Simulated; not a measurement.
BeTe (I-4m2), PBEsol with spin-orbit coupling, rigid bands: Condition of this run: uniaxial stress zz = 2 GPa (compression positive) (the target of the relaxation). band gap 1.28 eV, N_c = 8.05e18 cm⁻³ and N_v = 4.43e18 cm⁻³ at 300 K, conductivity masses along y (a = (0.00, 2.83, 2.73) Å; b = (2.83, 0.00, 2.73) Å; c = (2.83, 2.83, 0.00) Å) of 0.275 mₑ (electrons) and 0.371 mₑ (holes). Take k_BT = 0.02585 eV.

Problem. What built-in voltage has an abrupt junction with N_A = 1e16 and N_D = 1e18 cm⁻³, all dopants ionised?

Solution. V_bi = E_g/e − (k_BT/e) ln(N_c N_v/(N_A N_D)) = 1.28 − 0.02585 × 8.18 = 1.07 V. It follows the computed gap one for one.

Problem. A film of it is 8 nm thick, with its normal along the direction named. Estimate the confinement energies in an infinite well.

Solution. ħ²π²/(2m t²) = 0.376 eV·nm²/(m/mₑ × t²) gives 21.4 meV for electrons and 15.8 meV for holes, so the gap would widen to about 1.32 eV. Finite barriers and nonparabolic bands lower this, and with several valleys or bands the heaviest mass along the normal sets the lowest level, not this average.

Problem. Find the intrinsic carrier density and the intrinsic Fermi level.

Solution. n_i = √(N_c N_v) exp(−E_g/2k_BT) = 5.97e18 × exp(−24.76) = 1.1e8 cm⁻³. The level lies (k_BT/2) ln(N_v/N_c) = -8 meV from mid-gap (positive towards the conduction band). Each 0.1 eV added to the gap lowers n_i by a factor of 6.9.

Rigid, parabolic bands with the computed gap; masses take one relaxation time for all states.
